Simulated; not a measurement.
Defect: interstitial Li in Nb2O5 (C2/c), charge state +1. Level of theory: PBE, PAW (plane waves to 420 eV).

Settings: 112 host sites, the relaxed PBE lattice, the Γ point alone, smearing 0.01 eV, spin-restricted, no image-charge correction. Energies are static. The charge state is imposed; whether it is stable for some Fermi level was not computed. Sites that were not tried may lie lower.

Image 2 of the converged band (a direct jump of one Li atom), 0.85 eV above the start, with the true forces in eV/Å:

```xyz
113
Lattice="12.880 0.000 0.079 0.000 9.891 0.000 -2.743 0.000 10.947" Properties=species:S:1:pos:R:3:forces:R:3 pbc="T T T"
Nb     4.272     3.659     1.376    0.0151    0.0059   -0.0102
Nb     2.916     3.648     6.851   -0.0152    0.0235    0.0206
Nb     4.158     8.493     1.291    0.0706   -0.0095    0.0672
Nb     2.905     8.593     6.868    0.0016   -0.0028    0.0079
Nb     0.779     3.735     4.140   -0.0241    0.0066    0.0057
Nb    -0.589     3.727     9.602    0.0137   -0.0037    0.0056
Nb     0.776     8.646     4.143    0.0020   -0.0115   -0.0100
Nb    -0.632     8.683     9.589   -0.0026    0.0026    0.0350
Nb     1.450     1.199     1.396    0.0265   -0.0380   -0.0135
Nb     0.119     1.187     6.872    0.0120   -0.0012   -0.0126
Nb     1.428     6.098     1.384    0.0085    0.0132    0.0022
Nb     0.083     6.117     6.876   -0.0017   -0.0217    0.0209
Nb     3.524     1.222     4.116   -0.0405   -0.0358    0.0384
Nb     2.219     1.243     9.611    0.0001   -0.0106    0.0118
Nb     3.595     6.188     4.123    0.0191    0.0054   -0.0044
Nb     2.232     6.178     9.565   -0.0028    0.0162    0.0156
O      2.453     4.580     0.720   -0.0057   -0.0013    0.0065
O      1.092     4.587     6.198    0.0025   -0.0012   -0.0048
O      2.427     9.519     0.689   -0.0179    0.0207    0.0147
O      1.093     9.532     6.196    0.0086   -0.0065    0.0030
O      2.619     2.789     4.790    0.0015   -0.0052    0.0103
O      1.228     2.796    10.254    0.0042   -0.0028   -0.0003
O      2.608     7.728     4.788   -0.0104    0.0063    0.0207
O      1.232     7.743    10.269    0.0063   -0.0016   -0.0133
O      3.290     2.110     2.040    0.0120   -0.0048    0.0003
O      1.920     2.120     7.519   -0.0073   -0.0127    0.0197
O      3.286     6.980     2.041   -0.0239   -0.0234    0.0192
O      1.917     7.058     7.533    0.0031    0.0011    0.0036
O      1.732     0.339     3.481    0.0449   -0.0121   -0.0043
O      0.400     0.312     8.941    0.0122   -0.0044    0.0214
O      1.770     5.259     3.456   -0.0094   -0.0161    0.0066
O      0.403     5.266     8.923    0.0028    0.0037    0.0012
O     -1.018     4.403     4.110    0.0015   -0.0183   -0.0030
O     -2.399     4.385     9.582   -0.0093    0.0088    0.0037
O     -1.026     9.309     4.106    0.0059    0.0026    0.0003
O     -2.424     9.334     9.561    0.0182   -0.0064    0.0043
O     -0.352     0.564     1.368   -0.0096   -0.0108   -0.0003
O     -1.697     0.537     6.865   -0.0149   -0.0035    0.0085
O     -0.370     5.459     1.358   -0.0157    0.0004    0.0005
O     -1.726     5.485     6.837    0.0196   -0.0093    0.0030
O      0.095     2.204     5.383    0.0057   -0.0017    0.0042
O     -1.293     2.205    10.854   -0.0002   -0.0069    0.0072
O      0.091     7.145     5.388    0.0003    0.0124   -0.0095
O     -1.289     7.140    10.856    0.0106   -0.0005    0.0232
O      4.969     0.290     0.197    0.0358    0.0230    0.0755
O      3.592     0.232     5.609    0.0091    0.0032    0.0145
O      4.968     5.187     0.125    0.0001   -0.0008    0.0026
O      3.603     5.171     5.607   -0.0004   -0.0118    0.0135
O      4.289     4.656     2.874   -0.0027    0.0011    0.0068
O      2.930     4.673     8.343   -0.0005   -0.0171   -0.0174
O      4.095     9.539     2.818    0.1120   -0.0258   -0.0105
O      2.906     9.617     8.354    0.0000   -0.0062    0.0136
O      0.776     2.717     2.646    0.0103   -0.0098   -0.0013
O     -0.594     2.707     8.120   -0.0028   -0.0007   -0.0027
O      0.788     7.638     2.644   -0.0030    0.0053    0.0127
O     -0.605     7.643     8.116    0.0040   -0.0011    0.0038
Nb    10.715     1.217     1.415    0.0040   -0.0237    0.0125
Nb     9.389     1.186     6.917    0.0042   -0.0211   -0.0173
Nb    10.710     6.136     1.413    0.0100   -0.0146   -0.0188
Nb     9.342     6.144     6.894   -0.0270    0.0066    0.0064
Nb     7.327     1.333     4.284   -0.0533   -0.0621    0.0281
Nb     5.847     1.276     9.641   -0.0088   -0.0020    0.0190
Nb     7.219     6.218     4.179   -0.0082    0.0140    0.0050
Nb     5.841     6.216     9.650    0.0120   -0.0252   -0.0006
Nb     7.901     3.682     1.440   -0.0110   -0.0120    0.0192
Nb     6.527     3.692     6.934   -0.0006   -0.0242    0.0018
Nb     7.954     8.622     1.450    0.0117    0.0000    0.0052
Nb     6.533     8.616     6.909    0.0012   -0.0027    0.0182
Nb    10.053     3.762     4.170   -0.0126   -0.0244    0.0066
Nb     8.670     3.751     9.626   -0.0101    0.0036   -0.0107
Nb    10.048     8.670     4.154   -0.0164    0.0145    0.0028
Nb     8.638     8.687     9.630    0.0058    0.0076    0.0142
O      8.889     2.143     0.772    0.0026    0.0049    0.0044
O      7.526     2.131     6.234   -0.0019   -0.0008    0.0058
O      8.882     7.071     0.762   -0.0012   -0.0078    0.0000
O      7.527     7.073     6.240    0.0070   -0.0145   -0.0045
O      9.080     0.345     4.871    0.0067   -0.0240   -0.0010
O      7.663     0.339    10.305    0.0015   -0.0066   -0.0012
O      9.043     5.287     4.834    0.0020   -0.0087    0.0012
O      7.658     5.283    10.298    0.0011   -0.0139    0.0044
O      9.722     4.610     2.097    0.0020    0.0056   -0.0055
O      8.349     4.607     7.575    0.0049   -0.0032    0.0029
O      9.775     9.530     2.078   -0.0245   -0.0005    0.0131
O      8.361     9.559     7.570   -0.0014   -0.0021    0.0095
O      8.207     2.867     3.525    0.0007   -0.0405    0.0148
O      6.834     2.811     8.969    0.0024   -0.0056    0.0077
O      8.222     7.751     3.508    0.0068   -0.0129   -0.0010
O      6.834     7.750     8.983    0.0042    0.0041   -0.0055
O      5.436     1.701     3.994    0.0246    0.0264   -0.0468
O      4.027     1.901     9.616    0.0038   -0.0138    0.0095
O      5.403     6.846     4.146   -0.0070   -0.0137    0.0076
O      4.025     6.860     9.636   -0.0040   -0.0059   -0.0025
O      6.091     3.003     1.413   -0.0114   -0.0371    0.0086
O      4.730     3.008     6.862    0.0136   -0.0068    0.0061
O      6.064     8.154     1.499   -0.0211   -0.0888   -0.0755
O      4.720     7.967     6.885   -0.0110    0.0008    0.0047
O      6.529     4.683     5.429    0.0052   -0.0040   -0.0069
O      5.147     4.694    10.898   -0.0061   -0.0003    0.0001
O      6.549     9.615     5.421   -0.0016    0.0221    0.0423
O      5.168     9.645    10.914   -0.0028   -0.0110    0.0374
O     11.406     2.728     0.166    0.0000   -0.0126    0.0082
O     10.046     2.729     5.650   -0.0040   -0.0096   -0.0060
O     11.403     7.664     0.169   -0.0001   -0.0087   -0.0012
O     10.051     7.663     5.643    0.0064    0.0023   -0.0089
O     10.711     2.230     2.909    0.0006   -0.0063    0.0035
O      9.360     2.229     8.387   -0.0007    0.0026    0.0077
O     10.729     7.151     2.904    0.0045    0.0013    0.0163
O      9.347     7.165     8.376    0.0031   -0.0054    0.0028
O      7.418     0.295     2.754   -0.0580   -0.0519   -0.0011
O      5.843     0.249     8.160   -0.0036   -0.0113    0.0124
O      7.205     5.210     2.683   -0.0042   -0.0106   -0.0029
O      5.821     5.198     8.156    0.0052    0.0034    0.0072
Li     5.687     0.394     2.423   -0.1252    0.7271   -0.5971
```
